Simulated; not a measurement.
**GaAs: band gap against strain**

GaAs (zinc blende, F-43m, 21.985 Å³/atom at rest) under an equal strain ε in the (111) plane with the normal axis free, as in a coherent film. LDA in a plane-wave DFT program (PAW, default set), 420 eV, 10×10×10 Γ-centred mesh, Fermi-Dirac smearing 0.05 eV; ions are relaxed within the symmetry of each cell. Gaps are the smallest over the k-mesh and a band path, without spin-orbit coupling; in all rows the valence edge lies at about 0.0 Å⁻¹ from Γ and the conduction edge at Γ.

Here s stands for strain and Eg for gap.

| strain (%) | gap (eV) |
|---|---|
| 0.00 | 0.49 |
| 0.42 | 0.41 |
| 0.83 | 0.33 |
| 1.25 | 0.26 |
| 2.50 | ? |

The 4 complete rows are fitted with a straight line, Eg against s. Means: s 0.62500, Eg 0.372. About the means, the sum of products is -0.16015 and the sum of squares of s is 0.86530; the slope is their ratio. Least squares gives Eg = 0.488 - 0.1851·s. Residuals (row less fit): 0.002, 0.000, -0.004, 0.003; standard error 0.004 (degrees of freedom: 2). Over these rows the gap moves by -19 ± 0.4 eV per unit strain.

Question: What does the fit predict for Eg at s = 2.50, and how far is the calculated value from it?

Answer: Eg = 0.488 - 0.1851 × 2.50 = 0.025 eV. The calculation gives 0.13 eV, 0.105 eV above the prediction (29.2 % of the range of Eg in the table). The row lies outside the fitted rows, so this is an extrapolation. The fitted rows scatter only by rounding.

One order more, fitted to all 7 runs of the series, follows each within 0.01, so the miss is the next term of a smooth law. Spin-orbit coupling is left out, which can shift this property for GaAs. Rows are the converged runs of the series near zero and its far end; series whose fitted rows scatter by over a few per cent of the range, as at a crossing or softening among them, aren't shown in this form. Most that stay on the fit to the last digits aren't either.
